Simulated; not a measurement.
SrO: response to strain

The parent structure is SrO in the rock salt structure (space group Fm-3m, No. 225; a = 5.122 Å). Axes: x, y, z lie along the cube axes.

Strains are applied to the cell and any free atomic positions relax; under biaxial strain the out-of-plane vector relaxes too.

Method: PBEsol (PAW; 420 eV plane waves; without spin-orbit coupling).

```json
[
 {"case": "base", "gap character": "–", "band gap": "3.20 eV", "out-of-plane strain": "–", "electron mass": "1.2 mₑ along k, 0.39 mₑ across (at X)"},
 {"case": "biaxial strain −3.00 %, plane normal [001], relaxed out of plane", "gap character": "direct at X", "band gap": "___", "out-of-plane strain": "___", "electron mass": "–"},
 {"case": "biaxial strain −2.50 %, plane normal [001], relaxed out of plane", "gap character": "indirect, Γ → X", "band gap": "3.08 eV", "out-of-plane strain": "+1.41 %", "electron mass": "–"},
 {"case": "biaxial strain −1.50 %, plane normal [001], relaxed out of plane", "gap character": "indirect, Γ → X", "band gap": "3.12 eV", "out-of-plane strain": "+0.82 %", "electron mass": "1.2 mₑ along k, 0.38 mₑ across (at X)"},
 {"case": "biaxial strain −1.00 %, plane normal [001], relaxed out of plane", "gap character": "indirect, Γ → X", "band gap": "3.15 eV", "out-of-plane strain": "+0.54 %", "electron mass": "1.2 mₑ along k, 0.39 mₑ across (at X)"},
 {"case": "biaxial strain −0.50 %, plane normal [001], relaxed out of plane", "gap character": "indirect, Γ → X", "band gap": "3.17 eV", "out-of-plane strain": "+0.27 %", "electron mass": "1.2 mₑ along k, 0.39 mₑ across (at X)"},
 {"case": "biaxial strain +0.50 %, plane normal [001], relaxed out of plane", "gap character": "indirect, Γ → M", "band gap": "3.16 eV", "out-of-plane strain": "-0.27 %", "electron mass": "1.2 mₑ along k, 0.39 mₑ across (at M)"},
 {"case": "biaxial strain +1.00 %, plane normal [001], relaxed out of plane", "gap character": "indirect, Γ → M", "band gap": "3.13 eV", "out-of-plane strain": "-0.52 %", "electron mass": "1.2 mₑ along k, 0.39 mₑ across (at M)"},
 {"case": "biaxial strain +1.50 %, plane normal [001], relaxed out of plane", "gap character": "indirect, Γ → M", "band gap": "3.10 eV", "out-of-plane strain": "-0.77 %", "electron mass": "1.2 mₑ along k, 0.40 mₑ across (at M)"},
 {"case": "biaxial strain +3.00 %, plane normal [001], relaxed out of plane", "gap character": "indirect, Γ → M", "band gap": "3.01 eV", "out-of-plane strain": "-1.48 %", "electron mass": "1.2 mₑ along k, 0.40 mₑ across (at M)"}
]
```

Q: Fill in the withheld entries from the trend.

A: 
- biaxial strain −3.00 %, plane normal [001], relaxed out of plane, band gap: 3.05 eV
- biaxial strain −3.00 %, plane normal [001], relaxed out of plane, out-of-plane strain: +1.71 %

Masses are band curvatures over ±0.01 Å⁻¹ around the edge. Along k means along the line from Γ to the band edge. Stability against distortions was not tested. k-point labels follow each cell's own Brillouin zone: M of the strained cells is the cubic X point along z, and their X is the cubic X points in the plane.
